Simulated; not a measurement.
**fcc Rh (1 1 1) on tetragonal PbTiO3 (1 1 0) (film strained to the substrate, started from cuts of the bulks and a machine-learned relaxation; slabs Pb4Ti4O14 and Rh20, which can lie off the formulas)**

A periodic stack without vacuum, fcc Rh (1 1 1) on tetragonal PbTiO3 (1 1 0) (film strained to the substrate, started from cuts of the bulks and a machine-learned relaxation; slabs Pb4Ti4O14 and Rh20, which can lie off the formulas): substrate slab Pb4Ti4O14, film Rh20, surface cells [[0, 1], [-1, 0]] and [[-2, 2], [-1, -1]], film strained by +0.2 and +1.9 %, outermost planes O/O and Rh/Rh as cut, which need not be the usual terminations and can put a slab off its formula.

The start was prepared with a machine-learned potential, and the result is one local minimum, with the in-plane cell held and forces under 0.04 eV/Å; the film can end far from its bulk form.

These are PBE (plane waves to 420 eV, PAW) values and carry that method's errors. PBE makes PbTiO3 far too tetragonal: its polar axis, which lies in the interface plane, is held at 4.78 Å, much longer than measured, and the film's strain along it follows from that. No spin–orbit coupling; the runs are not spin-polarised. Its k-point mesh 5×6×1, Fermi–Dirac width 0.05 eV.

interface area: 26.0 Å²
period: 23.30 Å
heights between the nearest atoms of the two slabs at the two interfaces: 1.92 and 1.92 Å
Rh–Ti contacts across the interfaces within 1.22 times the sum of covalent radii: 4, mean 3.59 Å
O–Rh contacts across the interfaces within 1.22 times the sum of covalent radii: 4, mean 1.93 Å
Pb–Rh contacts across the interfaces within 1.22 times the sum of covalent radii: 2, mean 3.24 Å

```yaml
crystal:
  lattice:
    - [5.42837, -0.00006, 0.10289]
    - [-0.00019, 4.78094, 0.01245]
    - [0.90290, 0.85801, 23.32218]
  atoms:
    - { symbol: Pb, position: [0.21917, 0.88970, 0.09203] }
    - { symbol: Ti, position: [0.71682, 0.45169, 0.10119] }
    - { symbol: O, position: [0.71668, 0.08645, 0.10498] }
    - { symbol: O, position: [0.97536, 0.56053, 0.04258] }
    - { symbol: O, position: [0.48647, 0.55865, 0.04271] }
    - { symbol: Pb, position: [0.68933, 0.89033, 0.21219] }
    - { symbol: Ti, position: [0.18871, 0.44029, 0.21444] }
    - { symbol: O, position: [0.18967, 0.07766, 0.21066] }
    - { symbol: O, position: [0.45052, 0.57306, 0.15559] }
    - { symbol: O, position: [0.95691, 0.57349, 0.15545] }
    - { symbol: Pb, position: [0.15959, 0.86771, 0.33145] }
    - { symbol: Ti, position: [0.66003, 0.41867, 0.32929] }
    - { symbol: O, position: [0.65908, 0.05462, 0.33322] }
    - { symbol: O, position: [0.92430, 0.52979, 0.27183] }
    - { symbol: O, position: [0.42423, 0.53042, 0.27190] }
    - { symbol: Pb, position: [0.62905, 0.82228, 0.45154] }
    - { symbol: Ti, position: [0.13146, 0.38729, 0.44246] }
    - { symbol: O, position: [0.13293, 0.02351, 0.43876] }
    - { symbol: O, position: [0.39848, 0.52932, 0.38823] }
    - { symbol: O, position: [0.89215, 0.52971, 0.38815] }
    - { symbol: O, position: [0.87150, 0.47214, 0.50094] }
    - { symbol: O, position: [0.36087, 0.47325, 0.50105] }
    - { symbol: Rh, position: [0.09459, 0.96916, 0.58564] }
    - { symbol: Rh, position: [0.59459, 0.97029, 0.58626] }
    - { symbol: Rh, position: [0.84658, 0.47050, 0.58355] }
    - { symbol: Rh, position: [0.34389, 0.47002, 0.58370] }
    - { symbol: Rh, position: [0.07212, 0.62350, 0.67637] }
    - { symbol: Rh, position: [0.57202, 0.62369, 0.67720] }
    - { symbol: Rh, position: [0.82246, 0.12551, 0.67751] }
    - { symbol: Rh, position: [0.32122, 0.12481, 0.67773] }
    - { symbol: Rh, position: [0.04800, 0.27608, 0.77083] }
    - { symbol: Rh, position: [0.54911, 0.27563, 0.77060] }
    - { symbol: Rh, position: [0.79809, 0.77375, 0.77282] }
    - { symbol: Rh, position: [0.29807, 0.77520, 0.77263] }
    - { symbol: Rh, position: [0.02445, 0.92207, 0.86577] }
    - { symbol: Rh, position: [0.52552, 0.92241, 0.86582] }
    - { symbol: Rh, position: [0.77495, 0.42318, 0.86672] }
    - { symbol: Rh, position: [0.27465, 0.42610, 0.86656] }
    - { symbol: Rh, position: [0.00188, 0.57733, 0.95994] }
    - { symbol: Rh, position: [0.50130, 0.57756, 0.96001] }
    - { symbol: Rh, position: [0.75212, 0.07755, 0.95774] }
    - { symbol: Rh, position: [0.25244, 0.07918, 0.95702] }
```
